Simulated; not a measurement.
A 96-atom cell of W on the Se site in bulk 2H WSe2, charge +3, off equilibrium (a step of a relaxation). These are PBE-D3(BJ), PAW (plane waves to 420 eV) values and carry that method's errors. 2×2×2 Γ-centred k-points, spin-polarised from a moment of 1 μB, which vanished: the run ended non-magnetic and without a gap, so part of the charge may sit in the host's valence band rather than on the defect. The relaxation began from host sites, with small random moves.

```
96
Lattice="13.115 0.000 0.000 -6.558 11.358 0.000 0.000 0.000 12.788" Properties=species:S:1:pos:R:3 pbc="T T T"
W      0.003     1.898     3.190
W      1.636     0.903     9.633
W     -0.054     1.868     7.896
Se     0.043     1.872    11.312
Se     1.632     0.944     1.508
Se     1.601     0.971     4.921
W     -1.647     4.729     3.200
W     -0.018     3.829     9.553
Se    -1.654     4.777     7.869
Se    -1.644     4.737    11.270
Se     0.006     3.786     1.519
Se     0.046     3.767     4.915
W     -3.284     7.571     3.204
W     -1.638     6.617     9.594
Se    -3.276     7.577     7.914
Se    -3.271     7.575    11.278
Se    -1.635     6.627     1.505
Se    -1.635     6.629     4.875
W     -4.910    10.411     3.196
W     -3.285     9.461     9.585
Se    -4.867    10.440     7.919
Se    -4.922    10.420    11.274
Se    -3.271     9.468     1.508
Se    -3.285     9.460     4.878
W      3.272     1.890     3.192
W      4.911     0.942     9.594
Se     3.256     1.838     7.908
Se     3.273     1.900    11.278
Se     4.911     0.951     1.515
Se     4.923     0.940     4.878
W      1.639     4.741     3.195
W      3.277     3.780     9.585
Se     1.639     4.731     7.967
Se     1.637     4.741    11.277
Se     3.280     3.795     1.514
Se     3.282     3.779     4.887
W      0.009     7.573     3.197
W      1.646     6.624     9.585
Se    -0.001     7.564     7.911
Se     0.007     7.574    11.281
Se     1.638     6.622     1.521
Se     1.631     6.629     4.880
W     -1.648    10.414     3.200
W     -0.008     9.468     9.588
Se    -1.648    10.414     7.909
Se    -1.637    10.420    11.278
Se    -0.009     9.465     1.515
Se    -0.002     9.463     4.873
W      6.554     1.893     3.205
W      8.193     0.941     9.586
Se     6.551     1.889     7.911
Se     6.564     1.887    11.279
Se     8.194     0.951     1.520
Se     8.204     0.946     4.888
W      4.923     4.740     3.200
W      6.567     3.785     9.591
Se     4.922     4.726     7.912
Se     4.927     4.734    11.277
Se     6.558     3.779     1.518
Se     6.565     3.784     4.886
W      3.277     7.581     3.198
W      4.927     6.627     9.588
Se     3.285     7.570     7.900
Se     3.286     7.569    11.272
Se     4.920     6.619     1.518
Se     4.919     6.617     4.879
W      1.637    10.404     3.201
W      3.273     9.471     9.588
Se     1.648    10.413     7.905
Se     1.637    10.410    11.284
Se     3.278     9.466     1.522
Se     3.279     9.466     4.872
W      9.833     1.897     3.190
W     11.511     0.898     9.596
Se     9.883     1.906     7.943
Se     9.836     1.886    11.281
Se    11.485     0.947     1.516
Se    11.504     0.954     4.829
W      8.202     4.735     3.205
W      9.840     3.794     9.590
Se     8.200     4.731     7.899
Se     8.196     4.729    11.284
Se     9.828     3.783     1.515
Se     9.832     3.789     4.888
W      6.553     7.577     3.203
W      8.195     6.617     9.591
Se     6.557     7.564     7.904
Se     6.551     7.568    11.272
Se     8.190     6.630     1.516
Se     8.189     6.623     4.883
W      4.917    10.409     3.206
W      6.556     9.457     9.595
Se     4.902    10.354     7.913
Se     4.917    10.420    11.271
Se     6.561     9.461     1.505
Se     6.549     9.464     4.883
```

**Question.** Which atoms (counted from 1) feel the largest forces, and how much energy is released by the end of this relaxation?

**Answer.** 
```csv
atom,Fx,Fy,Fz,size (eV/Å)
W2,-0.41,1.23,-1.12,1.71
W8,-0.04,-1.57,0.67,1.71
Se33,0.33,0.00,-1.34,1.38
Se21,-0.90,-0.56,-0.51,1.18
Se22,-0.04,-0.78,0.60,0.98
```
Relaxation lowers the energy by 0.57 eV.
